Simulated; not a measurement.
Starting geometry of a relaxation of a model of amorphous Hf18O39W, as a machine-learned potential (CHGNet) left it. It is a model cell: composition and starting density were chosen by hand, and all elements were melted together.

```
Hf18WO39
1.0
    9.10435     0.00000     0.00000
    0.00000     9.10435     0.00000
    0.00000     0.00000     9.10435
Hf O W
18 39 1
Direct
  0.22575   0.22712   0.36813
  0.81492   0.85643   0.69589
  0.97655   0.76987   0.00806
  0.14407   0.00454   0.64347
  0.89136   0.15688   0.92764
  0.90580   0.28917   0.55844
  0.29424   0.23278   0.01920
  0.56390   0.33795   0.34221
  0.49628   0.02925   0.76936
  0.92804   0.40655   0.16637
  0.37180   0.63938   0.90646
  0.68441   0.46199   0.84464
  0.65137   0.68184   0.23368
  0.26063   0.86484   0.22895
  0.35217   0.34641   0.68306
  0.44450   0.72161   0.57392
  0.63024   0.99547   0.10345
  0.91710   0.99117   0.33452
  0.35502   0.34080   0.21223
  0.47901   0.10163   0.98997
  0.41559   0.23202   0.48641
  0.98558   0.49520   0.60732
  0.25862   0.08023   0.18559
  0.70864   0.33266   0.49898
  0.54494   0.27226   0.76246
  0.77181   0.32722   0.01862
  0.34721   0.93644   0.61284
  0.25737   0.45359   0.49324
  0.97680   0.56052   0.02610
  0.25269   0.65654   0.69210
  0.76492   0.79563   0.06867
  0.85069   0.06230   0.12990
  0.76763   0.83403   0.35133
  0.46160   0.82911   0.85601
  0.61646   0.14610   0.26198
  0.28431   0.13404   0.79959
  0.79420   0.66021   0.79138
  0.55891   0.56369   0.00956
  0.72009   0.01027   0.85402
  0.48888   0.84200   0.19356
  0.01319   0.79638   0.57537
  0.61410   0.87153   0.61593
  0.99121   0.25433   0.33519
  0.14266   0.01001   0.41260
  0.73831   0.47866   0.25152
  0.00145   0.94344   0.83951
  0.85085   0.30344   0.76907
  0.13733   0.22570   0.59428
  0.29614   0.41898   0.89175
  0.22406   0.74552   0.03912
  0.89313   0.05364   0.56400
  0.06614   0.25310   0.02788
  0.53119   0.60254   0.40477
  0.03418   0.56326   0.32774
  0.27199   0.73866   0.41142
  0.03449   0.85339   0.20290
  0.50205   0.54553   0.71520
  0.11431   0.61332   0.50749
```

The numbers are results of PBE, scalar-relativistic without spin-orbit coupling (plane waves to 420 eV, PAW), not measurements. Sampling: the zone centre alone; Fermi-Dirac width 0.02 eV; no spin polarisation. The cell may change its shape at fixed volume.

Cut-offs for bonds: Hf-Hf 3.34 Å, Hf-O 2.54 Å, Hf-W 3.19 Å, O-O 1.58 Å, O-W 2.51 Å, W-W 3.04 Å. Two cations that share two anions don't count as bonded, nor two that share one unless they lie closer than Hf-Hf 3.25 Å, Hf-W 3.10 Å, W-W 2.95 Å.

Q: What does the relaxation do?

A: The energy falls by 56 meV/atom in 38 steps, and the largest force component goes from 1.15 to 0.019 eV/Å. The calculation finished and met its thresholds. Stress components of up to 0.3 GPa stay. Mean coordination at one set of cut-offs (metal atoms count anions alone where O, N, F or Cl are present): Hf 6.17 to 6.17, O 3.00 to 3.00, W 6.00 to 6.00.

Q: Which 12 atoms move most, and how (Å, apart from the cell's own change and a common shift)?

A: 
| atom | dx | dy | dz |
|---|---|---|---|
| Hf17 | -1.04 | -0.15 | 0.28 |
| O37 | 0.67 | 0.76 | -0.10 |
| O29 | -0.96 | 0.04 | 0.10 |
| O32 | 0.58 | -0.52 | -0.56 |
| O31 | -0.57 | 0.39 | 0.60 |
| O46 | 0.28 | 0.58 | -0.60 |
| O40 | -0.48 | -0.62 | -0.06 |
| O39 | 0.20 | 0.34 | -0.67 |
| Hf18 | -0.57 | -0.13 | -0.36 |
| Hf2 | 0.12 | 0.22 | -0.57 |
| O56 | -0.29 | -0.39 | 0.29 |
| O34 | 0.07 | 0.27 | 0.47 |
